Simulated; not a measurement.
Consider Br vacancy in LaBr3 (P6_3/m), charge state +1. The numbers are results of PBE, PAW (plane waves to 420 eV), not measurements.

Input file:

Input:
```yaml
crystal:
  lattice:
    - [16.28875946, 0.0, 0.0]
    - [-8.14437974, 14.1064795, 0.0]
    - [0.0, 0.0, 9.0029718]
  atoms:
    - { symbol: La, position: [0.3376134, 0.1573237, 0.376199] }
    - { symbol: La, position: [0.3344231, 0.1694896, 0.876013] }
    - { symbol: La, position: [0.3351988, 0.6684351, 0.375591] }
    - { symbol: La, position: [0.3351316, 0.6669957, 0.8755319] }
    - { symbol: La, position: [0.8310148, 0.1653014, 0.3754516] }
    - { symbol: La, position: [0.829426, 0.1646239, 0.8756255] }
    - { symbol: La, position: [0.8329612, 0.6668257, 0.3758629] }
    - { symbol: La, position: [0.8332693, 0.6666956, 0.8755073] }
    - { symbol: La, position: [0.1624715, 0.3335694, 0.1200745] }
    - { symbol: La, position: [0.1623163, 0.3339079, 0.6303937] }
    - { symbol: La, position: [0.1652715, 0.8315249, 0.1245187] }
    - { symbol: La, position: [0.1655747, 0.8316061, 0.6273114] }
    - { symbol: La, position: [0.6670474, 0.334985, 0.1258539] }
    - { symbol: La, position: [0.667077, 0.3344137, 0.6258158] }
    - { symbol: La, position: [0.6674093, 0.833665, 0.1265047] }
    - { symbol: La, position: [0.667167, 0.8334812, 0.6261163] }
    - { symbol: Br, position: [0.3025368, 0.3473275, 0.8755445] }
    - { symbol: Br, position: [0.3035392, 0.8471927, 0.375491] }
    - { symbol: Br, position: [0.3028851, 0.8442519, 0.8758048] }
    - { symbol: Br, position: [0.8044395, 0.3457686, 0.3748473] }
    - { symbol: Br, position: [0.8043597, 0.3463323, 0.875471] }
    - { symbol: Br, position: [0.805189, 0.8474343, 0.3762569] }
    - { symbol: Br, position: [0.8046693, 0.8476684, 0.8761752] }
    - { symbol: Br, position: [0.2035874, 0.1653614, 0.1395312] }
    - { symbol: Br, position: [0.2032569, 0.1651567, 0.6114965] }
    - { symbol: Br, position: [0.1966698, 0.6516588, 0.1264681] }
    - { symbol: Br, position: [0.1966823, 0.6517192, 0.6251186] }
    - { symbol: Br, position: [0.6934943, 0.1529297, 0.1254231] }
    - { symbol: Br, position: [0.6934609, 0.1528378, 0.6261629] }
    - { symbol: Br, position: [0.6949188, 0.653118, 0.1259472] }
    - { symbol: Br, position: [0.6950161, 0.6531174, 0.626391] }
    - { symbol: Br, position: [0.4525395, 0.3062921, 0.1362721] }
    - { symbol: Br, position: [0.4523511, 0.3059267, 0.6158285] }
    - { symbol: Br, position: [0.4575907, 0.804304, 0.1249343] }
    - { symbol: Br, position: [0.4574093, 0.8044673, 0.6270408] }
    - { symbol: Br, position: [0.9587392, 0.3040745, 0.1248062] }
    - { symbol: Br, position: [0.9590167, 0.3039747, 0.6261426] }
    - { symbol: Br, position: [0.9582888, 0.8046713, 0.1255008] }
    - { symbol: Br, position: [0.9585351, 0.804725, 0.6263782] }
    - { symbol: Br, position: [0.049542, 0.1997264, 0.3754315] }
    - { symbol: Br, position: [0.0432161, 0.191462, 0.8751679] }
    - { symbol: Br, position: [0.0424652, 0.6949418, 0.3762218] }
    - { symbol: Br, position: [0.0420047, 0.6940818, 0.8756116] }
    - { symbol: Br, position: [0.5426581, 0.1946229, 0.375248] }
    - { symbol: Br, position: [0.5397587, 0.199143, 0.8757751] }
    - { symbol: Br, position: [0.541527, 0.6959655, 0.3760953] }
    - { symbol: Br, position: [0.5397433, 0.6939361, 0.8759071] }
    - { symbol: Br, position: [0.1541248, 0.454308, 0.3755052] }
    - { symbol: Br, position: [0.150445, 0.4593149, 0.875584] }
    - { symbol: Br, position: [0.1533933, 0.9587529, 0.3759663] }
    - { symbol: Br, position: [0.1556246, 0.9630623, 0.8757216] }
    - { symbol: Br, position: [0.6528423, 0.457233, 0.3760012] }
    - { symbol: Br, position: [0.6502271, 0.4558617, 0.8757287] }
    - { symbol: Br, position: [0.6529571, 0.9576753, 0.3757821] }
    - { symbol: Br, position: [0.6535769, 0.9578503, 0.876094] }
    - { symbol: Br, position: [0.3482433, 0.0410106, 0.1192024] }
    - { symbol: Br, position: [0.3483277, 0.0407856, 0.6325969] }
    - { symbol: Br, position: [0.344161, 0.5344985, 0.1317992] }
    - { symbol: Br, position: [0.3444142, 0.5347077, 0.619683] }
    - { symbol: Br, position: [0.8481462, 0.0439996, 0.1271606] }
    - { symbol: Br, position: [0.8479586, 0.0438778, 0.6244253] }
    - { symbol: Br, position: [0.8459914, 0.5417629, 0.125609] }
    - { symbol: Br, position: [0.8464584, 0.5415318, 0.6262814] }
  symmetry: { detect: false }
basis:
  ecutwfc: 420
  ecutrho_ratio: 4
  xc_grid: 2
kpoints:
  mp_grid: { grid: [1, 1, 1] }
hamiltonian:
  xc: pbe
  dispersion: none
  pseudopotentials: { kind: paw }
total_charge: 1
scf:
  occupations: { method: fermi_dirac, width: 0.01 }
  n_extra_bands: 20
  lower_state_search: "off"
relax:
  f_tol: 0.025
  max_steps: 70
  adjacent_minimum: "off"
  escape_saddle: false
output:
  forces: true
```

What the program printed (shortened: later set-up and iteration lines, positions, band rows cut):

```
Relaxation: its limit of steps is 70 (relax.max_steps)
WARN dft: RAYON_NUM_THREADS=4 ignored (pool sized by the plan → 4); use --threads N
Pseudopotentials: kind: paw
Pseudopotential: La, paw, valence charge 11
Pseudopotential: Br, paw, valence charge 7
Functional definition: PBE
Crystal: 63 atoms, lattice volume = 2068.676 Å³
Basis set: ecut = 420 eV, 40363 PW (Γ), exchange–correlation on 240×240×128 points (8 copies of the dense FFT grid, shifted against one another)
Bands: 272, of which v1, the nominal top of the filled ones, is band 252 counted from 1 (251 counted from 0)
Symmetry: 1 space group operations
k-points: 1
Initial density: superposition of atomic densities (neutral atoms scaled as one to the charged cell's electrons …
Initial wavefunctions: pseudopotential atomic-orbital guess
Eigensolver: davidson (1 slots, one band per worker (no LLC map))
Functional: x = pbe(κ = 0.804, μ = 0.2195149727645171), c = pbe(β = 0.06672455060314922)
SCF iter   1: F=—  HF=-230943.887221 eV  |F-HF|=—  |Δ(HF+E_count)|=         —  Δρ=2.81e-3  dr2=1.55e-1  ethr=1.77e-3  ⟨swp⟩=9.0  Hψ=1376  notcnv=0
all-band conjugate gradients solve this SCF's bands
preconditioner: auto → Resta (q_TF=auto, 2.156 Å⁻¹)
SCF iter   2: F=—  HF=-230943.923839 eV  |F-HF|=—  |Δ(HF+E_count)|=   3.66e-2  Δρ=1.50e-3  dr2=3.76e-2  ethr=3.08e-5  ⟨swp⟩=6.0  Hψ=613  notcnv=0
SCF iter   3: F=—  HF=-230943.950342 eV  |F-HF|=—  |Δ(HF+E_count)|=   2.65e-2  Δρ=1.98e-4  dr2=1.53e-3  ethr=7.47e-6  ⟨swp⟩=10.0  Hψ=502  notcnv=0
SCF iter   4: F=—  HF=-230943.953112 eV  |F-HF|=—  |Δ(HF+E_count)|=   2.77e-3  Δρ=5.77e-5  dr2=1.85e-4  ethr=3.05e-7  ⟨swp⟩=7.0  Hψ=652  notcnv=0
SCF iter   5: F=—  HF=-230943.953167 eV  |F-HF|=—  |Δ(HF+E_count)|=   5.54e-5  Δρ=2.53e-5  dr2=3.68e-5  ethr=3.67e-8  ⟨swp⟩=8.0  Hψ=602  notcnv=0  defer=2
SCF iter   6: F=-230943.953173 eV  HF=-230943.953173 eV  |F-HF|=1.67e-8  |Δ(HF+E_count)|=   5.36e-6  Δρ=8.55e-6  dr2=3.32e-6  ethr=3.10e-9  ⟨swp⟩=4.0  Hψ=1032  notcnv=0
SCF 1 converged in 6 iterations: F = -230943.953173 eV  dr2 = 3.32e-6
relax step   1: F+E_penalty+E_count = -230943.95317283 eV  Δ(F+E_penalty+E_count) = +0.000e0 eV  max|allowed force component| = 4.296e-1 eV/Å  Δτ_max = 0.0000 Å  (6 SCF iters, dr2 threshold 1.56e-5 eV, accepted)
density extrapolation: transplant  |δρ|_rms = 1.745e-2 e/Å³  SAD shift = 3.281e-2 e/Å³
SCF 2 converged in 6 iterations: F = -230944.066471 eV  dr2 = 5.56e-6
relax step   2: F+E_penalty+E_count = -230944.06647070 eV  Δ(F+E_penalty+E_count) = -1.133e-1 eV  max|allowed force component| = 6.972e-1 eV/Å  Δτ_max = 0.1780 Å  (6 SCF iters, dr2 threshold 1.15e-5 eV, accepted)
density extrapolation: transplant  |δρ|_rms = 1.747e-2 e/Å³  SAD shift = 1.821e-2 e/Å³
SCF 3 converged in 5 iterations: F = -230944.126026 eV  dr2 = 1.35e-5
relax step   3: F+E_penalty+E_count = -230944.12602577 eV  Δ(F+E_penalty+E_count) = -5.956e-2 eV  max|allowed force component| = 1.626e-1 eV/Å  Δτ_max = 0.0921 Å  (5 SCF iters, dr2 threshold 3.04e-5 eV, accepted)
density extrapolation: transplant  |δρ|_rms = 1.747e-2 e/Å³  SAD shift = 1.326e-2 e/Å³
SCF 4 converged in 6 iterations: F = -230944.130624 eV  dr2 = 7.08e-7
relax step   4: F+E_penalty+E_count = -230944.13062383 eV  Δ(F+E_penalty+E_count) = -4.598e-3 eV  max|allowed force component| = 1.323e-1 eV/Å  Δτ_max = 0.0517 Å  (6 SCF iters, dr2 threshold 1.65e-6 eV, accepted)
density extrapolation: transplant  |δρ|_rms = 1.746e-2 e/Å³  SAD shift = 5.887e-3 e/Å³
SCF 5 converged in 6 iterations: F = -230944.145793 eV  dr2 = 1.59e-7
relax step   5: F+E_penalty+E_count = -230944.14579298 eV  Δ(F+E_penalty+E_count) = -1.517e-2 eV  max|allowed force component| = 1.071e-2 eV/Å  Δτ_max = 0.0237 Å  (6 SCF iters, dr2 threshold 1.09e-6 eV, accepted)
SCF 6 converged in 3 iterations: F = -230944.145793 eV  dr2 = 1.07e-8
relax step   6: F+E_penalty+E_count = -230944.14579304 eV  Δ(F+E_penalty+E_count) = -6.385e-8 eV  max|allowed force component| = 1.072e-2 eV/Å  Δτ_max = 0.0000 Å  (3 SCF iters, accepted)
SCF converged after 3 iterations
Stability not checked (too_few_readings)
Free energy (F): -230944.145793 eV
Harris-Foulkes:  -230944.145793 eV  (|F-HF|=7.92e-9)
Internal energy: -230944.145793 eV  (E = F + TS)
E sigma→0 (E₀):  -230944.145793 eV
Fermi energy:    5.436592 eV
--- Per-component energies (eV) ---
  E_band       = -2134.551285
  E_kinetic    = 9294.489570
  E_local      = -20272.050588  (includes V_loc(G=0)·N_el)
  E_nonlocal   = 4846.319725
  E_hartree    = 6394.923077
  E_xc         = -14649.066886
  E_vxc        = -7212.725422  (∫ρ·V_xc dr)
  E_paw        = -192266.882356  (= ΣΔE_a)
  E_vpaw       = -1580.429998  (= ΣTr[D̂ρ^β])
  E_aug_tail   = -0.000010  (compensation charges beyond the density's cutoff)
  E_ewald      = -24291.878324
  E_smearing   = -0.000000  (= −TS)
  E_closure    = 0.000000  (closes the sum)
  E_deformation_potential = 11.634222  (in the stress; not in F)
  Σ components = -230944.145793   (vs F -230944.145793, Δ=0.00e0)
  [band-id]    e_kinetic+e_local+e_nonlocal+2·e_hartree+e_vxc+e_vpaw+e_augmentation_tail = -2134.550570   (vs E_band -2134.551285, Δ=7.15e-4)
--- Forces (eV/Å), atoms counted from 1 ---
  atom   1  La    -0.00395695     0.00416814    -0.00269346
  atom   2  La     0.00035700     0.00208371     0.00151213
  atom   3  La     0.00445253     0.00877335     0.00002382
  atom   4  La     0.00906016     0.00400420     0.00011527
  atom   5  La    -0.00049495    -0.00687671     0.00008609
  atom   6  La    -0.00231215    -0.00679966    -0.00000925
  atom   7  La    -0.00265394     0.00517847     0.00003693
  atom   8  La    -0.00378948     0.00596123     0.00003309
  atom   9  La     0.00338847    -0.00255795    -0.00479896
  atom  10  La     0.00336461    -0.00216619     0.00491687
  atom  11  La    -0.00741270     0.00150895     0.00097565
  atom  12  La    -0.00757433     0.00093678    -0.00106654
  atom  13  La    -0.00154586     0.00290239    -0.00061018
  atom  14  La    -0.00107487     0.00296443     0.00073674
  atom  15  La     0.00151398    -0.00325285     0.00017366
  atom  16  La     0.00145096    -0.00328753    -0.00031063
  atom  17  Br    -0.00177705    -0.00119087    -0.00035952
  atom  18  Br    -0.00262798    -0.00506010    -0.00001309
  atom  19  Br     0.00289407    -0.00212394     0.00002710
  atom  20  Br    -0.00188718    -0.00371389     0.00005198
  atom  21  Br    -0.00205861    -0.00020651    -0.00007910
  atom  22  Br    -0.00052081    -0.00442372    -0.00002560
  atom  23  Br     0.00075658    -0.00227545     0.00004364
  atom  24  Br     0.00276297     0.00057898     0.00030928
  atom  25  Br     0.00254592     0.00047060     0.00014359
  atom  26  Br     0.00022253    -0.00019602    -0.00194844
  atom  27  Br     0.00034126    -0.00032715     0.00189954
  atom  28  Br     0.00276823     0.00280881     0.00072037
  atom  29  Br     0.00257137     0.00277776    -0.00055855
  atom  30  Br     0.00256278     0.00102152     0.00053723
  atom  31  Br     0.00256241     0.00105206    -0.00051318
  atom  32  Br    -0.00288992     0.00050824     0.00534163
  atom  33  Br    -0.00337997     0.00087581    -0.00554894
  atom  34  Br    -0.00293300    -0.00483310     0.00077029
  atom  35  Br    -0.00281854    -0.00478261    -0.00072710
  atom  36  Br     0.00320230     0.00386303    -0.00011300
  atom  37  Br     0.00306450     0.00388502     0.00021128
  atom  38  Br     0.00446684    -0.00045522    -0.00091653
  atom  39  Br     0.00443762    -0.00040216     0.00093690
  atom  40  Br     0.01071734     0.00997203     0.00030216
  atom  41  Br     0.00087427     0.00400426     0.00008034
  atom  42  Br     0.00053661     0.00508081    -0.00000980
  atom  43  Br     0.00196717     0.00385585     0.00003650
  atom  44  Br    -0.00358271    -0.00603135    -0.00014526
  atom  45  Br    -0.00557460    -0.00548986    -0.00016960
  atom  46  Br    -0.00593313    -0.00247607    -0.00004466
  atom  47  Br    -0.00603051    -0.00045677    -0.00007699
  atom  48  Br     0.00041798    -0.00700137     0.00002792
  atom  49  Br     0.00109739    -0.00590402    -0.00018394
  atom  50  Br     0.00190201     0.00223878     0.00017457
  atom  51  Br    -0.00051954     0.00373903    -0.00039265
  atom  52  Br    -0.00005125    -0.00507633    -0.00004831
  atom  53  Br     0.00089639    -0.00666340     0.00006949
  atom  54  Br     0.00140299     0.00567036    -0.00002867
  atom  55  Br     0.00063914     0.00354762     0.00000929
  atom  56  Br    -0.00286666     0.00295231     0.00094787
  atom  57  Br    -0.00212215     0.00243192    -0.00000881
  atom  58  Br     0.00264297    -0.00346500    -0.00132909
  atom  59  Br     0.00275640    -0.00343978     0.00146734
  atom  60  Br    -0.00340089     0.00527609    -0.00128569
  atom  61  Br    -0.00342076     0.00526821     0.00120343
  atom  62  Br     0.00029858    -0.00472381     0.00013439
  atom  63  Br     0.00031953    -0.00471514    -0.00004396
  max |Σ_I F_I| component: 1.38e-5 eV/Å
--- Band table ---
  band table: none
--- Relaxed structure (6 steps of the walk, 6 accepted, 0 SCFs on fresh bases) ---
  F+E_penalty+E_count = -230944.14579304 eV   max|allowed force component| = 1.072e-2 eV/Å
```
